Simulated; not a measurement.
Adsorption energy and surface dipole of F on the (111) surface of silicon (2x2 Si adatom at T4; a constructed slab, bottom: 4 H on 4 bottom sites), one in a cell of 52 Å², started at the site 'top Si #2', worked from the runs' numbers; total energies count from the potentials' own zero.

These are PBE (plane waves to 420 eV, PAW) values and carry that method's errors.

Slab: 38 atoms, 12.9 Å thick at the start with caps and adatoms under the adsorbate (thin: gaps and levels are the slab's own); k 3x3x1, smearing 0.01 eV, dipole-corrected; 20 atoms held, the rest relaxed; start symmetry kept, larger cells not searched; spin-polarised, ending with about 1.0 μB a cell; orders that need a larger cell were not tried, no spin-orbit, no U, no dispersion correction. At the end it is bonded to Si. In PBE it is, or lies within 0.03 eV of, the lowest of the starts that converged.

| quantity | value |
|---|---|
| slab with the adsorbate | -21850.563 eV |
| clean slab, same cell and mesh | -21040.546 eV |
| reference, ½ F2(g) | -805.593 eV |
| area of the cell | 51.82 Å² |
| change of the step from the bottom to the top vacuum level | 0.320 eV |

Problem. What is the adsorption energy against this reference?

Solution. E(slab + adsorbate) − E(slab) − E(reference) = -4.42 eV, so in this state the adsorbate is more stable than in the reference, at a coverage of 1.93 a nm².

Problem. What dipole does adsorption add to the slab along the outward normal (Helmholtz relation, ε₀ = 0.005526 e/(V·Å))?

Solution. p = −ε₀·A·ΔV = -0.092 e·Å = -0.44 D; its negative end points to the vacuum, which raises the vacuum level.
